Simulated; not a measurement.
Input:

End structure of a constructed model of the (111) surface of fcc Cu, a pseudomorphic layer of Co in the host's stacking (bottom of the slab: a bare face, its two planes held):

```yaml
crystal:
  lattice:
    - [2.56680, 0.00000, 0.00000]
    - [-1.28340, 2.22291, 0.00000]
    - [0.00000, 0.00000, 29.00000]
  atoms:
    - { symbol: Cu, position: [0.33333, 0.66667, 0.28042] }
    - { symbol: Cu, position: [0.66667, 0.33333, 0.35268] }
    - { symbol: Cu, position: [0.00000, 0.00000, 0.42474] }
    - { symbol: Cu, position: [0.33333, 0.66667, 0.49710] }
    - { symbol: Cu, position: [0.66667, 0.33333, 0.56941] }
    - { symbol: Cu, position: [0.00000, 0.00000, 0.64188] }
    - { symbol: Co, position: [0.33333, 0.66667, 0.71288] }
```

Model: 7-atom slab, 12.7 Å thick at the start with caps and adatoms (thin: gaps and levels are the slab's own), 17x17x1 mesh, Fermi-Dirac 0.1 eV, dipole correction, 2 atoms held, the rest relaxed; held to the start's symmetry, so lower structures may exist; spin-polarised, ending with about 1.7 μB a cell; orders that need a larger cell were not tried, no spin-orbit, no U. In PBE it is, or lies within 0.01 eV a 1x1 cell of, the lowest of the 2 structures of its composition computed so far; subsurface sites and larger cells were not tried.

### Question
What is the computed work function of the top face (PBE run with an electronic-structure code)?

### Answer
5.17 eV
